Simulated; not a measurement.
The structure below was relaxed with PBE (PAW, scalar-relativistic without spin-orbit coupling), at P = 75 GPa.

Space group Fm-3m (No. 225); a = b = c = 4.268 Å, α = β = γ = 90.00°

```tsv
atom	site	symmetry	x	y	z
N	4a	m-3m	0.0000	0.0000	0.0000
Hf	4b	m-3m	0.5000	0.5000	0.5000
```

**Question.** Write out a cell with all atoms.

**Answer.** 
```cif
data_Hf4N4
_chemical_formula_sum 'N4 Hf4'
_space_group_name_H-M_alt 'P 1'
_space_group_IT_number 1
_cell_length_a 4.26832
_cell_length_b 4.26832
_cell_length_c 4.26832
_cell_angle_alpha 90.000
_cell_angle_beta 90.000
_cell_angle_gamma 90.000
loop_
_space_group_symop_operation_xyz
  'x, y, z'
loop_
_atom_site_label
_atom_site_type_symbol
_atom_site_fract_x
_atom_site_fract_y
_atom_site_fract_z
_atom_site_occupancy
N1 N 0.00000 0.00000 0.00000 1
Hf1 Hf 0.50000 0.00000 0.00000 1
N2 N 0.00000 0.50000 0.50000 1
Hf2 Hf 0.50000 0.50000 0.50000 1
N3 N 0.50000 0.00000 0.50000 1
Hf3 Hf 0.00000 0.00000 0.50000 1
N4 N 0.50000 0.50000 0.00000 1
Hf4 Hf 0.00000 0.50000 0.00000 1
```
This is the conventional cell.

Relaxations keep the symmetry of their start, so a distortion to a lower symmetry or another phase is not found. The cell may lie outside the range where this phase exists.
